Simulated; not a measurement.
# Pressure series in MgB2

The parent structure is MgB2 (space group P6/mmm, No. 191).

```
CELL_PARAMETERS angstrom
      3.07427     0.00000     0.00000
     -1.53713     2.66239     0.00000
      0.00000     0.00000     3.52751
ATOMIC_POSITIONS crystal
  Mg 0.00000 0.00000 0.00000
  B  0.66667 0.33333 0.50000
  B  0.33333 0.66667 0.50000
```

Cell and atoms are relaxed at each pressure.

The values are results of PBE/PAW, spin-orbit coupling left out, not measurements.

Notes on the quantities. enthalpy: H = E + PV relative to the base's energy.

```csv
variant,c/a ratio,volume per atom,enthalpy
base,1.147,9.62 Å³,–
pressure −2 GPa,1.151,9.76 Å³,-0.12 eV/atom
pressure −1 GPa,1.149,9.69 Å³,-0.06 eV/atom
pressure 0.9 GPa,1.146,9.56 Å³,+0.05 eV/atom
pressure 2.1 GPa,___,___,+0.13 eV/atom
pressure 4.5 GPa,1.140,9.34 Å³,+0.27 eV/atom
pressure 9 GPa,1.133,9.09 Å³,+0.53 eV/atom
pressure 15 GPa,1.125,8.80 Å³,+0.86 eV/atom
pressure 22.5 GPa,1.116,8.49 Å³,+1.26 eV/atom
pressure 30 GPa,1.108,8.22 Å³,+1.66 eV/atom
```

### Question
Fill in the withheld entries from the trend.

### Answer

- pressure 2.1 GPa, c/a ratio: 1.144
- pressure 2.1 GPa, volume per atom: 9.49 Å³

Load acts through the strain it causes; cell and atoms are relaxed under it. Whether these cells are dynamically stable was not tested. No other phases were tried under pressure. All final runs are without spin polarisation.
